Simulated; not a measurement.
Levels about the gap of amorphous Al28O43Ag2 (73 atoms in a cell of 835 Å³, 3.30 g/cm³; zone centre alone, so wide bands show as single levels with stretches between that a denser mesh fills), at the geometry that PBE relaxed, where it gives 0.1 GPa on a denser mesh. The participation number counts the atoms over which a state spreads; weights are charges in smoothed Voronoi cells. The levels come from a single point, so bond lengths are those of that geometry. Method of the levels: PBE, scalar-relativistic without spin-orbit coupling. Sampling: the zone centre alone; Fermi-Dirac width 0.02 eV; no spin polarisation. At PBE the levels at the filled edge of the gap are localised (band-tail or defect states), and so is, more weakly, the filled level at -1.19 eV (9.2 of 73 atoms, much of it on Ag), which lies 2.9 eV below the lowest empty level at the zone centre; this spacing is no gap between extended states.

It comes from a melt-quench run on a machine-learned potential (CHGNet), relaxed afterwards by DFT. O atoms were pushed apart under 1.9 Å during the dynamics, to hinder bonds among them. The hot cell started wider than the set density and was brought back towards it in steps. It is the lowest in DFT energy of 2 quenches. It is a model cell: composition and starting density were chosen by hand, and all elements were melted together. No dispersion term was used. Its density started from a set value of 3.39 and ended at 3.30 g/cm³. The quench (nominally 410 K/ps over its main leg) was far faster than any real one, so the model tends to hold more defects than a real film. One small periodic cell is one sample of the glass; other quenches scatter about these values. Volume and shape were free in the relaxation.

```tsv
E - E(highest filled), eV	filling	participation number	largest on	weight O	weight Ag	weight Al
-1.19	filled	9.2	Ag, 4 neighbours	0.58	0.39	0.03
-1.14	filled	6.3	O, 2 neighbours	0.94	0.01	0.05
-1.09	filled	6.2	O, 2 neighbours	0.86	0.09	0.04
-0.98	filled	4.4	Ag, 4 neighbours	0.59	0.37	0.04
-0.92	filled	4.0	Ag, 4 neighbours	0.52	0.45	0.03
-0.74	filled	3.3	O, 3 neighbours	0.94	0.01	0.05
0.00	filled	3.6	Ag, 4 neighbours	0.48	0.48	0.03
1.71	empty	33.0	Ag, 4 neighbours	0.53	0.18	0.30
3.05	empty	12.6	Ag, 4 neighbours	0.46	0.32	0.23
3.63	empty	19.0	Ag, 4 neighbours	0.52	0.20	0.28
4.16	empty	25.2	Al, 4 neighbours	0.54	0.06	0.40
4.40	empty	46.8	Al, 4 neighbours	0.60	0.06	0.34
4.43	empty	32.9	Al, 4 neighbours	0.58	0.04	0.38
4.65	empty	36.7	Al, 4 neighbours	0.60	0.05	0.34
```

Most localised among these is the filled level at -0.74 eV, on a O atom, which has 3 neighbours (Al 1.74 Å, Al 1.84 Å, Al 1.84 Å).
